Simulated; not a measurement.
The reference is Mg3Sb2 (space group P-3m1, No. 164; a = 4.596 Å, c = 7.272 Å).

All numbers come from PBE (PAW; 420 eV plane waves; no spin-orbit coupling).

Before the change:

The volume per atom is 26.60 Å³.

Perturbation: a hydrostatic pressure of 3 GPa.

Question: What does the calculation give for the volume per atom after the change?

Answer: The volume per atom drops by 1.618 Å³ (26.60 Å³ → 24.99 Å³).

Question: What does the calculation give for the mean gap deformation potential ΔEg/Δln V after the change?

Answer: The mean gap deformation potential ΔEg/Δln V is -0.4 eV.

Spin-orbit coupling, missing from the scalar runs, can matter with Sb. Load acts through the strain it causes; cell and atoms are relaxed under it. No phonon test of stability was made.
